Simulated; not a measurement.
Consider Rh in the fcc (Cu type) structure (space group Fm-3m, No. 225; relaxed with 0.1 eV smearing).

```yaml
crystal:
  lattice:
    - [0.00000, 1.91600, 1.91600]
    - [1.91600, 0.00000, 1.91600]
    - [1.91600, 1.91600, 0.00000]
  atoms:
    - { symbol: Rh, position: [0.00000, 0.00000, 0.00000] }
```

Cartesian axes are those of the cell as printed.

Level of theory: plane-wave PAW DFT at the PBE level (unnamed code 420 eV), no spin-orbit coupling.

Now apply this change: tensor shear ε_xy = +1.43 % (engineering shear γ = 0.0286), atoms relaxed at fixed cell.

### Question
Predict the stress tensor and what it implies for the stiffness.

### Answer
Stress of the strained cell less that of the base (GPa, compression positive):
```
    0.4    -5.2     0.0
   -5.2     0.4     0.0
    0.0     0.0     0.0
```

Then −Δσ/γ with γ = 2ε = 0.0286 gives secant stiffness values (nonlinear terms included at this strain): C66 ≈ 182 GPa.

As a check, the harmonic strain energy −½ V₀ Δσ:ε is 6.5 meV/atom; the computed energy rise is 6.5 meV/atom.

No phonon test of stability was made. All final runs are without spin polarisation.
